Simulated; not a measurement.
Seebeck coefficient (μV/K, mean over directions) of p-type BeS (F-43m) against carrier density, the program with PBEsol with spin-orbit coupling, rigid bands. Computed gap 2.88 eV; densities at which minority carriers matter at this gap, or further valleys turn the trend, are left out. Conductivity mass 0.76 mₑ (harmonic mean over directions), N_v = 4.3e19 cm⁻³ at 300 K.

```tsv
hole density	300 K	500 K
1e16 cm⁻³	961	1045
1e17 cm⁻³	762	?
1e18 cm⁻³	564	648
3e18 cm⁻³	470	554
1e19 cm⁻³	368	451
3e19 cm⁻³	279	358
1e20 cm⁻³	191	260
3e20 cm⁻³	?	?
1e21 cm⁻³	66	103
```

Problem. Some entries are withheld; supply them.

Solution. 
- 1e17 cm⁻³, 500 K: 847
- 3e20 cm⁻³, 300 K: 124
- 3e20 cm⁻³, 500 K: 179

Rigid bands with a gap fixed in temperature, one relaxation time for all states, no polarons or phonon drag, and whether or not such doping can be reached.
